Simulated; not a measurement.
Migration barriers: interstitial Cu in corundum, charge state +1

Defect migration in corundum: interstitial Cu, charge state +1. These are PBE, PAW (plane waves to 420 eV) values and carry that method's errors.

Settings: 120 host sites, the relaxed PBE lattice, the Γ point alone, smearing 0.01 eV, spin-restricted, no image-charge correction. Energies are static. The charge state is imposed; whether it is stable for some Fermi level was not computed. Sites that were not tried may lie lower.

Barriers: single points on a 2×2×2 k-point mesh shifted by half a step along c at the bands' geometries.

| Route | Start site over the lowest site run (eV) | Hop (Å) | Forward barrier (eV) | Backward barrier (eV) | Neighbours at the start | Neighbours at the saddle | Saddle order | Forward, on the band's own sampling (eV) |
|---|---|---|---|---|---|---|---|---|
| several atoms move together, Cu the farthest | 0.00 | 2.57 | 1.67 | 0.69 | 2 Al at 2.21; 6 O at 2.09 Å | Al at 2.26, Al at 2.32; 2 O at 1.89, O at 2.06, O at 2.18 Å | not checked | 1.66 |
| one Cu atom jumps by itself | 0.00 | 3.52 | 2.32 | 2.32 | 2 Al at 2.21; 6 O at 2.09 Å | Al at 2.09, Al at 2.21; O at 1.79, O at 1.86, O at 1.92, O at 2.19 Å | not checked | 2.30 |
| several atoms move together, Cu the farthest | 0.98 | 1.86 | 1.50 | 1.50 | Al at 2.21, Al at 2.35; O at 1.94, O at 1.97, O at 2.06, O at 2.09, O at 2.27, O at 2.34 Å | 3 O at 1.84 Å | not checked, on a symmetry element | 1.51 |

Paths come from nudged elastic bands with a climbing image. Of the routes that converged and passed our checks, the lowest saddle point lies 1.67 eV above the lowest of the sites run (several atoms move together, Cu the farthest); other sites, such as split forms, and other routes may lie lower. A band can be held on a symmetry element, so unchecked saddle points there may be too high.
